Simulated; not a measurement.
Base system: HgSe in the zinc blende structure (space group F-43m, No. 216; a = 6.133 Å). Axes: x, y, z lie along the cube axes.

All numbers come from PBEsol/PAW, no spin-orbit coupling.

Base values:

The volume per atom comes out as 28.83 Å³ and the band gap is zero. The pressure is 0.0 GPa.

One thing is altered: compressive biaxial strain of 0.50 % in the plane normal to [001], as in epitaxy on a mismatched substrate; the out-of-plane cell vector and the atoms relax.

Problem. What does the calculation give for the volume per atom, band gap, energy relative to the base and pressure after the change?

Solution. The volume per atom drops by 0.07 Å³ to 28.76 Å³; the band gap remains zero; the energy hardly moves; the pressure (mean of the normal stresses, compression positive) rises slightly, from 0.0 GPa to 0.1 GPa, because the strained plane stays under compressive stress.

A case with no gap was solved on a k-mesh chosen for an insulator, which is coarse for it. Spin-orbit coupling, missing from the scalar runs, can matter with Hg. No phonon test of stability was made. The final runs are not spin-polarised. Zinc blende HgSe is known as a zero-gap semimetal with an inverted band order, so the zero gap of the base is no failure of the functional.
